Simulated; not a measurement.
Here is the system:

```
CELL_PARAMETERS angstrom
      3.98130     0.01594     0.00000
      0.01594     3.98130     0.00000
      0.00000     0.00000     3.96198
ATOMIC_POSITIONS crystal
  Ba 0.50000 0.50000 0.50000
  Ti 0.00000 0.00000 0.00000
  O  0.50000 0.00000 0.00000
  O  0.00000 0.50000 0.00000
  O  0.00000 0.00000 0.50000
```

Method: PBEsol with spin-orbit coupling, rigid bands (plane waves, PAW). Condition of this run: uniaxial stress along [110] of -2 GPa (compression positive) (the target of the relaxation). How the cell was made: cell and atoms relaxed with PBEsol, then loaded as said.

**Question.** Predict the hole conductivity mass (n e² τ/σ) at 300 K, by direction if it differs.

**Answer.** 2.0 (x), 2.0 (y), 1.66 (z) mₑ.

**Question.** What conductivity effective mass do dilute electrons have at 300 K?

**Answer.** 0.68 (x), 0.68 (y), 0.76 (z) mₑ.

**Question.** And the band gap?

**Answer.** 1.78 eV at this level; semilocal functionals usually fall short of the measured gap.

Rigid bands, one relaxation time for all states, no polarons.

This is the cubic, paraelectric perovskite form of BaTiO3, which the load lowers to space group Cmmm. Symmetry keeps Ti at the centre of its octahedron, without the ferroelectric displacement of the tetragonal form stable at room temperature and pressure (space group No. 99).
